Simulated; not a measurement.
# C with two functionals, strain tensor (xx, yy, zz, yz, xz, xy) = (+1.34, −0.36, −1.12, +0.11, −0.94, +0.43) %

Start from C in the diamond structure (space group Fd-3m, No. 227; a = 3.572 Å). Axes: x, y, z lie along the cube axes.

(Cell as relaxed with PBE.)

Levels (PAW, earlier PAW set): PBE (420 eV, without spin-orbit coupling); r2SCAN (500 eV, no spin-orbit coupling).

Each level relaxes its own structure.

| base | PBE | r2SCAN |
|---|---|---|
| volume per atom | 5.70 Å³ | 5.64 Å³ |
| lattice parameter a | 3.572 Å | 3.560 Å |
| band gap | 4.13 eV | 4.36 eV |

Now apply this change: the symmetric strain tensor [0.0134 0.00425 -0.00935; 0.00425 -0.0036 0.00105; -0.00935 0.00105 -0.0112], atoms relaxed at fixed cell.

| quantity | PBE | r2SCAN |
|---|---|---|
| stress (xx, yy, zz, yz, xz, xy; compression positive) | (-12.09, 3.91, 10.87, -1.28, 10.39, -4.65) GPa | ? |
| hole mass (principal values) | 0.27, 0.29, 0.52 mₑ (at Γ) | ? |
| valley order (the lowest conduction-band minima on the path, energy above the VBM, named in the base's zone) | a point along [001], about 1.3 Å⁻¹ from Γ 3.71 eV; a point along [010], about 1.3 Å⁻¹ from Γ 3.86 eV; a point along [100], about 1.2 Å⁻¹ from Γ 4.30 eV; Γ 5.13 eV | ? |
| shortest interatomic distance | 1.532 Å | ? |

Task: Given the PBE results, estimate those of r2SCAN.

Result: 
- stress (xx, yy, zz, yz, xz, xy; compression positive), r2SCAN: (-12.96, 4.16, 11.62, -1.35, 10.92, -4.89) GPa
- hole mass (principal values), r2SCAN: 0.25, 0.28, 0.49 mₑ (at Γ)
- valley order (the lowest conduction-band minima on the path, energy above the VBM, named in the base's zone), r2SCAN: a point along [001], about 1.3 Å⁻¹ from Γ 3.93 eV; a point along [010], about 1.3 Å⁻¹ from Γ 4.09 eV; a point along [100], about 1.3 Å⁻¹ from Γ 4.54 eV; Γ 5.42 eV
- shortest interatomic distance, r2SCAN: 1.527 Å

Both order the valleys alike; PBE's shortest interatomic distance lies 0.005 Å above r2SCAN's (0.3 %). Neither level is exact; r2SCAN is the comparison here, not a measurement.

Masses are band curvatures over ±0.01 Å⁻¹ around the edge. Stability against distortions was not tested.
